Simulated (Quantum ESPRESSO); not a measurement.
# Worked example: self-consistent single point of LaGa3Pd2 (P6/mmm, 6 atoms in the cell) in Quantum ESPRESSO

Method: PBEsol, GBRV 1.5 ultrasoft (PBESOL) pseudopotentials (plane waves; Quantum ESPRESSO).

Input as run:

```fortran
&CONTROL
    calculation = 'scf'
    prefix = 'laga3pd2'
    outdir = './work'
    pseudo_dir = './'
    tprnfor = .true.
    tstress = .true.
/
&SYSTEM
    ibrav = 0
    nat = 6
    ntyp = 3
    ecutwfc = 50
    ecutrho = 400
    occupations = 'smearing'
    smearing = 'gauss'
    degauss = 0.0036749
/
&ELECTRONS
    conv_thr = 1.0e-11
/
ATOMIC_SPECIES
La   138.9055  la_pbesol_v1.uspp.F.UPF
Ga    69.7230  ga_pbesol_v1.4.uspp.F.UPF
Pd   106.4200  pd_pbesol_v1.4.uspp.F.UPF
ATOMIC_POSITIONS {crystal}
La    0.0000000000    0.0000000000    0.0000000000
Ga    0.5000000000    0.0000000000    0.5000000000
Ga    0.5000000000    0.5000000000    0.5000000000
Ga    0.0000000000    0.5000000000    0.5000000000
Pd    0.6666666667    0.3333333333    0.0000000000
Pd    0.3333333333    0.6666666667    0.0000000000
K_POINTS {automatic}
6 6 7  0 0 0
CELL_PARAMETERS {angstrom}
   5.4436799018     0.0000000000     0.0000000000
  -2.7218399509     4.7143650850     0.0000000000
   0.0000000000     0.0000000000     4.2902100000
```

Output (repeated stretches shortened):

```
     Message from routine setup:
     using ibrav=0 with symmetry is DISCOURAGED, use correct ibrav instead
     G-vector sticks info
     --------------------
     sticks:   dense  smooth     PW     G-vecs:    dense   smooth      PW
     Sum        2917    1459    421               100431    35443    5467

     bravais-lattice index     =            0
     lattice parameter (alat)  =      10.2871  a.u.
     unit-cell volume          =     743.0036 (a.u.)^3
     number of atoms/cell      =            6
     number of atomic types    =            3
     number of electrons       =       100.00
     number of Kohn-Sham states=           60
     kinetic-energy cutoff     =      50.0000  Ry
     charge density cutoff     =     400.0000  Ry
     scf convergence threshold =      1.0E-11
     mixing beta               =       0.7000
     number of iterations used =            8  plain     mixing
     Exchange-correlation= SLA  PW   PSX  PSC
                           (   1   4  10   8   0   0   0)

     crystal axes: (cart. coord. in units of alat)
               a(1) = (   1.000000   0.000000   0.000000 )
               a(2) = (  -0.500000   0.866025   0.000000 )
               a(3) = (   0.000000   0.000000   0.788108 )

     reciprocal axes: (cart. coord. in units 2 pi/alat)
               b(1) = (  1.000000  0.577350 -0.000000 )
               b(2) = (  0.000000  1.154701  0.000000 )
               b(3) = (  0.000000 -0.000000  1.268861 )

     ./la_pbesol_v1.uspp.F.UPF
     Pseudo is Ultrasoft + core correction, Zval = 11.0
     Using radial grid of  995 points,  8 beta functions with:
     Q(r) pseudized with  8 coefficients,  rinner =    1.700   1.700   1.700
                                                       1.700   1.700   1.700
                                                       1.700

     ./ga_pbesol_v1.4.uspp.F.UPF
     Pseudo is Ultrasoft + core correction, Zval = 19.0
     Using radial grid of  871 points,  6 beta functions with:
     Q(r) pseudized with  8 coefficients,  rinner =    1.250   1.250   1.250
                                                       1.250   1.250

     ./pd_pbesol_v1.4.uspp.F.UPF
     Pseudo is Ultrasoft + core correction, Zval = 16.0
     Using radial grid of  887 points,  6 beta functions with:
     Q(r) pseudized with  8 coefficients,  rinner =    1.130   1.130   1.130
                                                       1.130   1.130

     atomic species   valence    mass     pseudopotential
     La               11.00   138.90550     La( 1.00)
     Ga               19.00    69.72300     Ga( 1.00)
     Pd               16.00   106.42000     Pd( 1.00)

     24 Sym. Ops., with inversion, found

   Cartesian axes

     site n.     atom                  positions (alat units)
         1        La     tau(   1) = (   0.0000000   0.0000000   0.0000000  )
         2        Ga     tau(   2) = (   0.5000000   0.0000000   0.3940542  )
         3        Ga     tau(   3) = (   0.2500000   0.4330127   0.3940542  )
         4        Ga     tau(   4) = (  -0.2500000   0.4330127   0.3940542  )
         5        Pd     tau(   5) = (   0.5000000   0.2886751   0.0000000  )
         6        Pd     tau(   6) = (  -0.0000000   0.5773503   0.0000000  )

     number of k points=    28  Gaussian smearing, width (Ry)=  0.0037
                       cart. coord. in units 2pi/alat
        k(    1) = (   0.0000000   0.0000000   0.0000000), wk =   0.0079365
        k(    2) = (   0.0000000   0.0000000   0.1812658), wk =   0.0158730
        k(    3) = (   0.0000000   0.0000000   0.3625317), wk =   0.0158730
   [... 25 lines left out ...]

     Dense  grid:   100431 G-vectors     FFT dimensions: (  72,  72,  54)

     Smooth grid:    35443 G-vectors     FFT dimensions: (  48,  48,  40)

     Initial potential from superposition of free atoms

     starting charge      95.9706, renormalised to     100.0000

     negative rho (up, down):  2.317E-01 0.000E+00

     Self-consistent Calculation

     iteration #  1     ecut=    50.00 Ry     beta= 0.70
     Davidson diagonalization with overlap
     ethr =  1.00E-02,  avg # of iterations =  2.0

     negative rho (up, down):  1.425E-01 0.000E+00

     total energy              =   -1667.51589616 Ry
     estimated scf accuracy    <      95.30124013 Ry

     iteration #  2     ecut=    50.00 Ry     beta= 0.70
     Davidson diagonalization with overlap
     ethr =  1.00E-02,  avg # of iterations =  6.7

     negative rho (up, down):  1.480E-01 0.000E+00

     total energy              =   -1749.39118057 Ry
     estimated scf accuracy    <     173.91516914 Ry

     iteration #  3     ecut=    50.00 Ry     beta= 0.70
     Davidson diagonalization with overlap
     ethr =  1.00E-02,  avg # of iterations =  4.6

     negative rho (up, down):  1.542E-01 0.000E+00

     total energy              =   -1745.21292389 Ry
     estimated scf accuracy    <      40.67049943 Ry

   [... 14 blocks of this kind left out ...]

     iteration # 18     ecut=    50.00 Ry     beta= 0.70
     Davidson diagonalization with overlap
     ethr =  2.93E-13,  avg # of iterations =  3.5

     negative rho (up, down):  2.103E-01 0.000E+00

     total energy              =   -1744.80081709 Ry
     estimated scf accuracy    <          1.0E-11 Ry

     iteration # 19     ecut=    50.00 Ry     beta= 0.70
     Davidson diagonalization with overlap
     ethr =  1.00E-13,  avg # of iterations =  2.1

     negative rho (up, down):  2.103E-01 0.000E+00

     End of self-consistent calculation

          k = 0.0000 0.0000 0.0000 (  4429 PWs)   bands (ev):

   -79.4251 -79.4173 -79.4173 -79.4050 -79.4050 -79.4023 -79.3640 -79.3632
   -79.3632 -35.8065 -35.8001 -35.6832 -35.6832 -35.6493 -35.6493 -17.7237
    -1.5036  -1.5036  -1.3276  -0.3254  -0.1837  -0.1837  -0.1094  -0.0054
   [... 5 lines left out ...]

          k = 0.0000 0.0000 0.1813 (  4410 PWs)   bands (ev):

   -79.4251 -79.4173 -79.4173 -79.4049 -79.4049 -79.4023 -79.3641 -79.3632
   -79.3632 -35.8068 -35.8002 -35.6832 -35.6832 -35.6493 -35.6493 -17.7211
    -1.5042  -1.5042  -1.3904  -0.3198  -0.1835  -0.1835  -0.1206   0.0033
   [... 5 lines left out ...]

   [... 26 blocks of this kind left out ...]

     the Fermi energy is    14.7105 ev

!    total energy              =   -1744.80081709 Ry
     estimated scf accuracy    <          1.2E-12 Ry
     smearing contrib. (-TS)   =      -0.00003993 Ry
     internal energy E=F+TS    =   -1744.80077716 Ry

     The total energy is F=E-TS. E is the sum of the following terms:
     one-electron contribution =   -1236.65196334 Ry
     hartree contribution      =     677.41471394 Ry
     xc contribution           =    -255.41516952 Ry
     ewald contribution        =    -930.14835825 Ry

     convergence has been achieved in  19 iterations

     negative rho (up, down):  2.103E-01 0.000E+00

     Forces acting on atoms (cartesian axes, Ry/au):

     atom    1 type  1   force =     0.00000000    0.00000000    0.00000000
   [... zero for the other atoms too ...]

     Total force =     0.000000     Total SCF correction =     0.000000

     negative rho (up, down):  2.103E-01 0.000E+00
          total   stress  (Ry/bohr**3)                   (kbar)     P=      -26.95
  -0.00019851  -0.00000000   0.00000000          -29.20       -0.00        0.00
  -0.00000000  -0.00019851   0.00000000           -0.00      -29.20        0.00
   0.00000000  -0.00000000  -0.00015268            0.00       -0.00      -22.46

   JOB DONE.
```

The run converged in 19 iterations.

The starting cell comes from a database of computed structures (which also holds hypothetical and non-ambient phases and stackings), without a prior relaxation at this level. Spin polarisation is off.

Cost on one core of a shared machine: roughly 6 min.
